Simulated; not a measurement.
**Worked sum: reaction energy**

Consider the reaction energy. Reaction: 23/4 C (Pm-3n) + Li (bcc) → 1/4 Li4C23 (Pm-3n). A negative value would mean that the products are lower in energy, a positive one that they are higher.

Li4C23 (Pm-3n), 54 atoms in the cell; this is a structure built by hand that this text hasn't matched to a measured one. Conventional cell: a = b = c = 6.8296 Å, α = β = γ = 90.00°.

C (Pm-3n), 46 atoms in the cell; this is a structure built by hand that this text hasn't matched to a measured one. Conventional cell: a = b = c = 6.6975 Å, α = β = γ = 90.00°.

The program with PAW potentials; structures come from PBE relaxations, nuclei static, no net charge. The program runs with its default PAW set. Other levels take these structures. The lattices are those relaxed with PBE, so at other levels the solids can be strained, which adds to the spread. Larger cells are relaxed from a start prepared with the learned potential CHGNet, on a coarser mesh till forces fall under 0.03 eV/Å, which some starts already meet. A dispersion term (D3(BJ), or D4 for r2SCAN) was computed beside these levels and is taken off wherever the name lacks it.

Total energies of the cells in eV, at zero smearing width. They compare only within one column; the weights balance every element.

```csv
cell,atoms,weight,PBE,LDA
Li4C23 (Pm-3n),54,+1,-13151.31324,-12768.33591
C (Pm-3n),46,−1,-11532.33607,-11170.16159
Li (bcc),1,−8,-204.68678,-201.63615
```

PBE: (-13151.31324) − (-11532.33607) − 8 × (-204.68678) = 18.517 eV; dividing by 8 gives 2.31 eV.

LDA: (-12768.33591) − (-11170.16159) − 8 × (-201.63615) = 14.915 eV; dividing by 8 gives 1.86 eV.

What follows from the PBE value: Per mole of the reaction as written, 2.315 eV × 96.485 = 223.4 kJ.
